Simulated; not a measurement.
bcc W (1 1 0) on 3C silicon carbide (1 1 0) (film strained to the substrate, faces as cut)

A periodic stack without vacuum, bcc W (1 1 0) on 3C silicon carbide (1 1 0) (film strained to the substrate, faces as cut): substrate slab C10Si10, film W8, surface cells [[0, -1], [1, -1]] and [[-2, -1], [-2, -2]], film strained by -2.7 and -2.7 %, faces CSi/CSi and W/W as cut (like faces can put a slab off its formula).

The start was prepared with a machine-learned potential, and the result is one local minimum, with the in-plane cell held and forces under 0.04 eV/Å; the film can end far from its bulk form.

Method: PBE (plane waves to 420 eV, PAW). No spin–orbit coupling; the runs are not spin-polarised. Its k-point mesh 12×7×1, Fermi–Dirac width 0.05 eV.

The interface area comes out as 13.6 Å², the period is 24.74 Å and the gaps between the outermost planes at the two interfaces is 1.88 and 1.89 Å. The Si–W contacts across the interfaces within 1.22 times the sum of covalent radii comes out as 8, mean 2.78 Å and the C–W contacts across the interfaces within 1.22 times the sum of covalent radii is 6, mean 2.57 Å. The estimate of the barrier comes out as withheld, since the Fermi level falls at or inside a band of the host, which a slab this thin can't settle.

```
W4C5Si5
1.0
    3.09708    -0.00009    -0.03086
    3.09621     4.37818    -0.15772
    1.80486     0.72661    24.71391
C Si W
10 10 8
Cartesian
  3.71738   0.66347   0.85035
  5.28118   2.95088   2.37380
  3.74834   0.78816   3.95875
  5.31233   3.02328   5.44601
  3.77987   0.87856   7.06208
  5.34397   3.11308   8.53972
  3.81158   0.96908  10.15589
  5.37559   3.20342  11.64369
  3.84252   1.07674  13.22624
  5.40680   3.26073  14.75656
  3.73176   4.03047   2.30341
  2.16889   1.81347   0.91021
  3.76344   4.11684   5.41870
  2.19979   1.87968   3.96833
  3.79509   4.20731   8.51584
  2.23120   1.97343   7.05378
  3.82649   4.29316  11.60114
  2.26291   2.06327  10.15133
  3.85796   4.40902  14.65871
  2.29438   2.16004  13.26641
  5.43164   4.29914  16.74079
  3.88690   2.06709  16.68730
  5.45310   2.20750  18.98760
  7.00270   4.40151  18.95537
  5.47524   4.46594  21.26991
  3.92811   2.27911  21.30125
  5.49839   2.30092  23.52048
  7.04681   4.45409  23.57216
```
